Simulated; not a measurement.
## Step by step: energy of one form of Li4Br2O over another

Subject: the energy of one form of Li4Br2O over another. The value is E(A) − E(B), in meV per atom.

A: Li4Br2O (spinel, Fd-3m), 14 atoms in the cell; this is a structure built by hand that this text hasn't matched to a measured one.
```xyz
14
Lattice="0.0000 5.0398 5.0398 5.0398 0.0000 5.0398 5.0398 5.0398 0.0000" Properties=species:S:1:pos:R:3 pbc="T T T"
O      2.5199     2.5199     2.5199
O      0.0000     0.0000     0.0000
Br     3.7798     6.2997     3.7798
Br     6.2997     3.7798     3.7798
Br     3.7798     3.7798     6.2997
Br     6.2997     6.2997     6.2997
Li     9.0228     9.0228     9.0228
Li     6.5029     3.5767     6.5029
Li     9.0228     6.0966     6.0966
Li     6.5029     6.5029     3.5767
Li     6.0966     9.0228     6.0966
Li     3.5767     3.5767     3.5767
Li     6.0966     6.0966     9.0228
Li     3.5767     6.5029     6.5029
```

B: Li4Br2O (I4/mmm), 7 atoms in the cell; this is a structure built by hand that this text hasn't matched to a measured one.
```yaml
crystal:
  lattice:
    - [0.00000, -3.93742, 0.00000]
    - [3.93742, 0.00000, 0.00000]
    - [-1.96871, 1.96871, 6.96722]
  atoms:
    - { symbol: O, position: [0.00000, 0.00000, 0.00000] }
    - { symbol: Br, position: [0.34800, 0.34800, 0.69600] }
    - { symbol: Br, position: [0.65200, 0.65200, 0.30400] }
    - { symbol: Li, position: [0.00000, 0.50000, 0.00000] }
    - { symbol: Li, position: [0.50000, 0.00000, 0.00000] }
    - { symbol: Li, position: [0.13615, 0.13615, 0.27230] }
    - { symbol: Li, position: [0.86385, 0.86385, 0.72770] }
```

Method: PAW, neutral cells at 0 K with nuclei at rest, on structures from PBE. The program runs with its default PAW set. Other levels take these structures. The lattices are those relaxed with PBE, so at other levels the solids can be strained, which adds to the spread. A dispersion term (D3(BJ), or D4 for r2SCAN) was computed beside these levels and is taken off wherever the name lacks it. No phonons were computed, so the higher form may be unstable once its symmetry is let go.

Total energies of the cells in eV, at zero smearing width. They compare only within one column; the weights balance every element.

```csv
cell,atoms,weight,r2SCAN,PBEsol
A: Li4Br2O (spinel),14,+1,-13967.88005,-13707.90625
B: Li4Br2O (I4/mmm),7,−2,-6985.06544,-6855.04905
```

r2SCAN: (-13967.88005) − 2 × (-6985.06544) = 2.251 eV; dividing by 14 atoms gives 161 meV/atom.

PBEsol: (-13707.90625) − 2 × (-6855.04905) = 2.192 eV; dividing by 14 atoms gives 157 meV/atom.

What follows from the r2SCAN value: Against the thermal energy at 300 K, k_BT = 25.9 meV, the difference of 160.8 meV per atom is 6.2 k_BT. To turn the order at 1000 K, where k_BT = 86.2 meV, the higher one would need 1.9 k_B per atom more entropy.
